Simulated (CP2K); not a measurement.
**A short convergence ladder for PbI₂ (P3m1, 3 atoms in the cell)**

```yaml
crystal:
  lattice:
    - [4.58280, 0.00000, 0.00000]
    - [-2.29140, 3.96882, 0.00000]
    - [0.00000, 0.00000, 7.01490]
  atoms:
    - { symbol: Pb, position: [0.00000, 0.00000, 0.00713] }
    - { symbol: I, position: [0.33333, 0.66667, 0.26800] }
    - { symbol: I, position: [0.66667, 0.33333, 0.73200] }
```

Base method: PBE, GPW, DZVP-MOLOPT-SR-GTH basis, GTH-PBE potentials (GTH_POTENTIALS) in CP2K 2026.2.

Base settings: CUTOFF = 400 Ry; REL_CUTOFF = 50 Ry; SMEAR/METHOD = FERMI_DIRAC; ELECTRONIC_TEMPERATURE = 116.05 K; KPOINTS/SCHEME = MONKHORST-PACK 3 3 2; GAMMA_CENTERED = T; XC_FUNCTIONAL = PBE; Pb/BASIS_SET = DZVP-MOLOPT-SR-GTH; Pb/POTENTIAL = GTH-PBE-q4; I/BASIS_SET = DZVP-MOLOPT-SR-GTH.

**The width of Fermi-Dirac smearing**

The mesh stays at the base's, so the ladder's end is converged at best in this setting alone.

Only quantities that move along the ladder and can be compared are tabulated.

```csv
ELECTRONIC_TEMPERATURE,free energy less the last step's (meV/atom),pressure (GPa),largest difference of a force vector from the last step's (eV/Å)
11604.5 K,-496.38,3.51,0.582
5802.26 K,-37.39,1.37,0.073
2320.9 K,-0.15,1.10,0.000
1160.45 K,0.00,1.10,0.000
232.09 K,0.00,1.10,0.000
```

Widest ELECTRONIC_TEMPERATURE that holds the forces within 0.005 eV/Å of the last step, with all finer ones: 2320.9 K; the step before is off by 0.073 eV/Å.

Widest ELECTRONIC_TEMPERATURE that holds the pressure within 0.2 GPa of the last step, with all finer ones: 2320.9 K; the step before is off by 0.27 GPa.

Widest ELECTRONIC_TEMPERATURE that holds the free energy within 5 meV/atom of the last step, with all finer ones: 2320.9 K; the step before is off by 37 meV/atom.

On the base run: the starting cell has typed, rounded lattice constants, without a prior relaxation at this level. Its lattice was rescaled by up to half a per cent. One atom was moved a little off its site on purpose. Values carry the incompleteness of an atom-centred basis.
